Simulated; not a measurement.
KZnF$_{3}$ (Pm-3m), PBEsol, rigid bands: N_v = 5.78e20 cm⁻³ at 300 K and a hole conductivity mass of 1.27 mₑ.

Task: For 1e17 holes per cm³ at 300 K, place the Fermi level, estimate the Seebeck coefficient of a parabolic band with constant τ, and give mobility and conductivity for τ = 50 fs.

Result: The level lies k_BT ln(N_v/p) = 0.224 eV above the valence-band maximum. S ≈ +(k_B/e)[ln(N_v/p) + 5/2] = 962 μV/K, against 918 μV/K from the full bands (mean over directions). μ = eτ/m = 69.2 cm²/(V·s) and σ = peμ = 1.11 S/cm. τ is assumed, not computed.

Band transport and this doping are assumed; polarons and phonon drag are left out. Spin-orbit coupling is left out; where it splits the top of the valence band, N_v and the p-type Seebeck coefficient come out somewhat high without it.

Formula and space group known from diffraction (Crystallography Open Database), not checked to be the room-temperature form: KZnF3 (Pm-3m).
